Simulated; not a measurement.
## A computed series for Cs2AgBiBr6: response to strain

Take Cs$_{2}$AgBiBr$_{6}$ (space group Fm-3m, No. 225) as the base.

```xyz
10
Lattice="0.0000 5.4982 5.4982 5.4982 0.0000 5.4982 5.4982 5.4982 0.0000" Properties=species:S:1:pos:R:3 pbc="T T T"
Bi     0.0000     0.0000     0.0000
Ag     5.4982     5.4982     5.4982
Cs     2.7491     2.7491     2.7491
Cs     8.2472     8.2472     8.2472
Br     5.4982     2.8090     5.4982
Br     8.1873     5.4982     5.4982
Br     5.4982     8.1873     5.4982
Br     2.8090     5.4982     5.4982
Br     5.4982     5.4982     2.8090
Br     5.4982     5.4982     8.1873
```

Cartesian axes are those of the cell as printed.

Strains are applied to the cell and any free atomic positions relax.

All numbers come from plane-wave PAW DFT at the LDA level (unnamed code 420 eV), no spin-orbit coupling.

Notes on the quantities. energy relative to the base: free energy F.

```
case                           gap character  band gap  energy relative to the base  smallest direct gap  shortest interatomic distance
---------------------------  ---------------  --------  ---------------------------  -------------------  -----------------------------
base                                       –   0.94 eV                   0 meV/atom              2.20 eV                        2.689 Å
tensor shear ε_xy = +0.40 %  indirect, T → R   0.94 eV                +0.1 meV/atom              2.19 eV                        2.689 Å
tensor shear ε_xy = +1.60 %  indirect, X → R   0.92 eV                +0.8 meV/atom              2.14 eV                        2.688 Å
tensor shear ε_xy = +2.00 %  indirect, X → R   0.91 eV                +1.3 meV/atom              2.13 eV                        2.688 Å
tensor shear ε_xy = +1.20 %  indirect, T → R   0.92 eV                +0.5 meV/atom              2.15 eV                        2.688 Å
tensor shear ε_xy = +0.80 %  indirect, T → R   0.93 eV                +0.2 meV/atom              2.18 eV                        2.688 Å
```

Spin-orbit coupling, missing from the scalar runs, can matter with Bi. Stability against distortions was not tested. Labels are those of the standard path for the cell's own space group.
